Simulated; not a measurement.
Starting geometry of a relaxation of a model of amorphous Ti10Al12O38, as a machine-learned potential (CHGNet) left it. It is a model cell: composition and starting density were chosen by hand, and all elements were melted together.

```
CELL_PARAMETERS angstrom
      9.01187     0.00000     0.00000
      0.00000     9.01187     0.00000
      0.00000     0.00000     9.01187
ATOMIC_POSITIONS crystal
  Ti 0.16157 0.41256 0.60852
  Ti 0.60199 0.04387 0.08604
  Ti 0.79542 0.48273 0.21313
  Ti 0.33617 0.06175 0.31571
  Ti 0.30408 0.73467 0.51604
  Ti 0.65434 0.36938 0.86454
  Ti 0.02212 0.91810 0.90163
  Ti 0.62496 0.73673 0.60122
  Ti 0.18235 0.61087 0.99690
  Ti 0.41961 0.39292 0.42261
  Al 0.87901 0.94503 0.54798
  Al 0.46328 0.70161 0.21685
  Al 0.55674 0.11219 0.62603
  Al 0.07287 0.24192 0.09927
  Al 0.80516 0.32616 0.52903
  Al 0.95930 0.64018 0.69150
  Al 0.22342 0.04037 0.68724
  Al 0.38877 0.36290 0.08914
  Al 0.71202 0.68623 0.94795
  Al 0.05680 0.75305 0.28148
  Al 0.41670 0.86190 0.86314
  Al 0.92357 0.09658 0.29312
  O  0.65399 0.65746 0.14323
  O  0.78534 0.47538 0.98881
  O  0.91680 0.29111 0.20685
  O  0.27513 0.95646 0.50216
  O  0.36599 0.69903 0.00920
  O  0.51989 0.70379 0.42574
  O  0.11911 0.56586 0.81433
  O  0.43038 0.48758 0.23657
  O  0.43535 0.18613 0.15968
  O  0.94088 0.59409 0.27759
  O  0.83460 0.74235 0.57234
  O  0.00793 0.10047 0.97866
  O  0.22185 0.91176 0.85706
  O  0.19276 0.39489 0.06164
  O  0.94250 0.44483 0.61368
  O  0.66749 0.27625 0.66693
  O  0.66335 0.18682 0.95457
  O  0.75606 0.03188 0.20128
  O  0.14613 0.11301 0.23972
  O  0.43017 0.77246 0.68829
  O  0.46993 0.40527 0.92094
  O  0.07422 0.76927 0.07835
  O  0.36505 0.50516 0.58240
  O  0.69689 0.41096 0.38492
  O  0.18363 0.23752 0.69148
  O  0.96967 0.90924 0.36593
  O  0.21758 0.35441 0.41661
  O  0.87588 0.14798 0.47912
  O  0.65378 0.60564 0.76695
  O  0.59872 0.87442 0.94839
  O  0.12005 0.67491 0.56358
  O  0.67329 0.95541 0.59342
  O  0.25585 0.71618 0.30891
  O  0.88769 0.75306 0.86233
  O  0.44583 0.91865 0.21884
  O  0.42205 0.05541 0.75513
  O  0.46309 0.18242 0.45734
  O  0.01760 0.97214 0.69233
```

Level of theory: PBE, scalar-relativistic without spin-orbit coupling (plane waves to 420 eV, PAW). Sampling: the zone centre alone; Fermi-Dirac width 0.02 eV; no spin polarisation. The cell is held.

Cut-offs for bonds: Ti-Ti 3.12 Å, Ti-Al 2.89 Å, Ti-O 2.52 Å, Al-Al 2.66 Å, Al-O 2.32 Å, O-O 1.58 Å. Two cations that share two anions don't count as bonded, nor two that share one unless they lie closer than Ti-Ti 3.04 Å, Ti-Al 2.81 Å, Al-Al 2.59 Å.

Question: What does the relaxation do?

Answer: The energy falls by 8 meV/atom in 18 steps, and the largest force component goes from 0.46 to 0.022 eV/Å. The run converged. Stress components of up to 4.1 GPa stay. Mean coordination at one set of cut-offs (metal atoms count anions alone where O, N, F or Cl are present): Ti 5.00 to 5.00, Al 4.67 to 4.58, O 2.79 to 2.76.

Question: Which 6 atoms move most, and how (Å, apart from the cell's own change and a common shift)?

Answer: 
```json
[
 {"atom": "O56", "dx": "-0.38", "dy": "0.65", "dz": "0.44"},
 {"atom": "O29", "dx": "-0.44", "dy": "0.41", "dz": "0.14"},
 {"atom": "O49", "dx": "0.31", "dy": "-0.45", "dz": "-0.25"},
 {"atom": "Ti1", "dx": "0.26", "dy": "-0.24", "dz": "-0.44"},
 {"atom": "O53", "dx": "0.33", "dy": "-0.41", "dz": "-0.05"},
 {"atom": "O45", "dx": "0.28", "dy": "-0.43", "dz": "-0.12"}
]
```
